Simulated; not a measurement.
Structures of equal composition on the (100) surface of silicon: 1 pair of surface atoms bonded, Ge on one of 2 surface atoms, no caps; 1 pair of surface atoms bonded, Ge on one of 2 atoms of the third shell, no caps; 1 pair of surface atoms bonded, Ge on one of 2 atoms under the surface, no caps. The slabs share one bottom face, and each structure is named by its start. These are constructed structures in small cells; real faces may alloy, dewet or reconstruct in larger ones, and not all known structures of the face are among them. Slabs of 20 Si and Ge atoms per cell, Fermi-Dirac smearing of 0.025 eV. Bottom of the slabs: built like the top, H on every dangling bond, free. Relaxed from the named starts with such symmetry as they have, on meshes of like density; energies extrapolated to zero smearing; no spin polarisation, no spin-orbit coupling, no U.

These are PBE (plane waves to 420 eV, PAW) values and carry that method's errors.

Put the candidates in order of energy per 1x1 cell, lowest first, for PBE.

1 pair of surface atoms bonded, Ge on one of 2 surface atoms, no caps (0.000 eV), 1 pair of surface atoms bonded, Ge on one of 2 atoms of the third shell, no caps (0.137 eV), 1 pair of surface atoms bonded, Ge on one of 2 atoms under the surface, no caps (0.166 eV)
